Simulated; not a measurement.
Consider Al vacancy in ZrAl3 (Pm-3m), neutral cell. Computed with PBE, PAW (plane waves to 420 eV).

Cell of 32 host sites held at the relaxed PBE lattice; a 2×2×2 k-point mesh shifted by half a step; Fermi-Dirac width 0.10 eV, spin-restricted; finite-size errors left in. Energies are static. The host's phase is taken as given; its stability against other phases was not computed. Forms of the defect that were not tried may lie lower.

Barriers: single points on a 4×4×4 k-point mesh shifted by half a step at the bands' geometries (they differ from the bands' own by up to 0.23 eV, and are uncertain by about as much).

The step: one Zr neighbour of the other sublattice jumps into the vacancy and becomes an antisite. Atoms about the jump, Cartesian Å from the middle of the jump, before and after:

| atom | x0 | y0 | z0 | x1 | y1 | z1 |
|---|---|---|---|---|---|---|
| Zr1 | 0.00 | -0.96 | -0.96 | 0.00 | 0.96 | 0.96 |
| Al2 | 2.00 | -0.90 | 1.10 | 2.07 | -0.97 | 1.08 |
| Al3 | 2.00 | 1.10 | -0.91 | 2.07 | 1.08 | -0.97 |
| Al4 | -2.00 | 1.10 | -0.90 | -2.07 | 1.08 | -0.97 |
| Al5 | -2.00 | -0.91 | 1.10 | -2.07 | -0.97 | 1.08 |
| Al6 | 0.00 | 1.10 | -3.01 | 0.00 | 0.99 | -2.83 |
| Al7 | 0.00 | -3.01 | 1.10 | 0.00 | -2.83 | 0.99 |

**Question.** Predict the transition state.

**Answer.** 
```tsv
atom	x	y	z
Zr1	0.00	0.14	0.14
Al2	2.16	-1.05	1.21
Al3	2.16	1.21	-1.05
Al4	-2.16	1.21	-1.05
Al5	-2.16	-1.05	1.21
Al6	0.00	1.02	-2.92
Al7	0.00	-2.92	1.02
```
It lies 2.15 eV above the start and 0.95 eV above the end. The saddle point's order was not checked, and it lies on a symmetry element of the cell, where a band can be held.
